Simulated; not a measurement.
Consider Mg$_{2}$Ge in the anti-fluorite structure (space group Fm-3m, No. 225).

```cif
data_GeMg2
_chemical_formula_sum 'Ge1 Mg2'
_space_group_name_H-M_alt 'P 1'
_space_group_IT_number 1
_cell_length_a 4.54051
_cell_length_b 4.54051
_cell_length_c 4.54051
_cell_angle_alpha 60.000
_cell_angle_beta 60.000
_cell_angle_gamma 60.000
loop_
_space_group_symop_operation_xyz
  'x, y, z'
loop_
_atom_site_label
_atom_site_type_symbol
_atom_site_fract_x
_atom_site_fract_y
_atom_site_fract_z
_atom_site_occupancy
Ge1 Ge 0.00000 0.00000 0.00000 1
Mg1 Mg 0.25000 0.25000 0.25000 1
Mg2 Mg 0.75000 0.75000 0.75000 1
```

Method: PBE, scalar-relativistic without spin-orbit coupling.

Base values:

The lattice parameter a is 6.421 Å. The band gap is 0.17 eV, the width of the top valence band is 2.65 eV and the electron mass comes out as 0.55 mₑ along k, 0.19 mₑ across (at X).

Now apply this change: full substitution Ge → C, then cell and atoms are relaxed.

Tabulated Pauling electronegativity and covalent radius: Ge 2.01, 1.20 Å; C 2.55, 0.76 Å.

**Question.** How does this affect the lattice parameter a, band gap, width of the top valence band and electron mass?

**Answer.** The lattice parameter a decreases by 0.961 Å, from 6.421 Å to 5.460 Å; the band gap rises by 0.578 eV, from 0.17 eV to 0.74 eV; the width of the top valence band shrinks by 0.26 eV to 2.39 eV; the electron mass changes from 0.55 mₑ along k, 0.19 mₑ across (at X) to 0.49 mₑ along k, 0.21 mₑ across (at X).

Masses are band curvatures over ±0.01 Å⁻¹ around the edge. Along k means along the line from Γ to the band edge. Stability against distortions was not tested. Anti-fluorite Mg2C is a known compound, made under high pressure. The zero or small gap of Mg2Ge can change with the level of theory.
